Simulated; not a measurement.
**A computed series for TiC: response to strain**

The parent structure is TiC in the rock salt structure (space group Fm-3m, No. 225; a = 4.3331 Å; relaxed with 0.1 eV smearing). Axes: x, y, z lie along the cube axes.

Strains are applied to the cell and any free atomic positions relax; under biaxial strain the out-of-plane vector relaxes too.

Computed with PBE, no spin-orbit coupling.

Notes on the quantities. energy relative to the base: free energy F.

| biaxial strain, plane normal [001], relaxed out of plane (%) | energy relative to the base (meV/atom) |
|---|---|
| 0 | 0.0 |
| 0.5 | 0.9 |
| 1 | 3.5 |
| 1.5 | ? |
| 2 | 13.6 |
| 2.5 | 20.9 |
| 3 | 29.5 |

Fit ΔE = Aε² + Bε³ (ε in %) to the rows shown and predict the withheld row.

Least squares on the printed values gives A = 3.65 and B = -0.12 meV/atom (largest residual 0.0 meV/atom); this predicts 7.8 meV/atom, and the run gives 7.8 meV/atom, in agreement.

Stability against distortions was not tested. All final runs are without spin polarisation.
